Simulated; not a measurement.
The reference is KTlS2O8 (space group R32, No. 155; a = 4.875 Å, c = 24.604 Å (hexagonal axes); a cell from a computed database, its experimental status unchecked).

Computed with r2SCAN, scalar-relativistic without spin-orbit coupling.

Before the change:

| Quantity | Value |
|---|---|
| Width of the top valence band | 0.33 eV |
| Smallest direct gap | 2.71 eV |
| Band gap | 2.69 eV |
| Volume per atom | 14.07 Å³ |
| Gap character | indirect, k = (0.143, 0.143, 0.143) in the run's primitive reciprocal basis → Γ |

One thing is altered: Pb takes the place of Tl on all its sites, then cell and atoms are relaxed.

Predict the new width of the top valence band, smallest direct gap, band gap, volume per atom and gap character.

The width of the top valence band rises by 0.277 eV to 0.60 eV; the smallest direct gap falls by 2.30 eV, from 2.71 eV to 0.41 eV; the band gap falls by 2.42 eV to 0.27 eV; the volume per atom goes up by 0.55 Å³ (14.07 Å³ → 14.62 Å³); the gap character changes from indirect, k = (0.143, 0.143, 0.143) in the run's primitive reciprocal basis → Γ to indirect, k = (0.111, 0.111, 0.444) in the run's primitive reciprocal basis → S₂.

The Pb compound is a hypothetical cell made by substitution. It has an odd number of electrons and was run spin-polarised in ferromagnetic order, with a moment of about 0.96 μB per cell; the Tl compound was run without spin polarisation. Other magnetic orders were not ruled out. Pb is formally Pb(III) here, which tends to split into Pb(II) and Pb(IV); the cell holds a single Pb atom, so it could not do so. With Pb and Tl present, leaving out spin-orbit coupling can change the band edges. No phonon test of stability was made. Both the band gap and the smallest direct gap of the Pb compound join levels of opposite spin (spin-flip gaps); the smallest gap within one spin is 0.55 eV. The zero or small gap of KPbS2O8 can change with the level of theory.
